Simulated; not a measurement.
O vacancy + O vacancy (V_O+V_O) in monoclinic HfO2 (the name describes the start): one set of geometries, relaxed with PBE, evaluated (PAW, plane waves to 420 eV, 500 eV under r2SCAN) with PBE, r2SCAN.

Set-up: 96-site cell; 2×2×2 shifted k-points; start: the O(1) site; O(1) 2.58 Å away; charged states image-corrected; no spin–orbit coupling; energies good to tenths of an eV; relaxed from one start, so a lower configuration may exist; flagged in the runs: a host whose relaxation on this sampling wasn't shown to rest, a strain field that reaches the edge of the cell.

```json
[
 {"quantity": "host gap (eV)", "PBE": "4.04", "r2SCAN": "4.54"},
 {"quantity": "ε(+2/+1) above the VBM (eV)", "PBE": "2.83", "r2SCAN": "3.22"},
 {"quantity": "ε(+1/0) above the VBM (eV)", "PBE": "3.05", "r2SCAN": "3.46"},
 {"quantity": "largest moment on one atom at charge +2 (μB)", "PBE": "0.02", "r2SCAN": "0.02"},
 {"quantity": "largest moment on one atom at charge +1 (μB)", "PBE": "0.04", "r2SCAN": "0.04"},
 {"quantity": "neutral formation energy against O2 molecule in a box (eV)", "PBE": "12.68", "r2SCAN": "13.84"}
]
```

PBE narrows the gap by 0.50 eV against r2SCAN, the highest level run, and puts the levels shown 0.40 eV lower above the valence-band maximum on average (from the rounded values).

The program is a first-principles code.
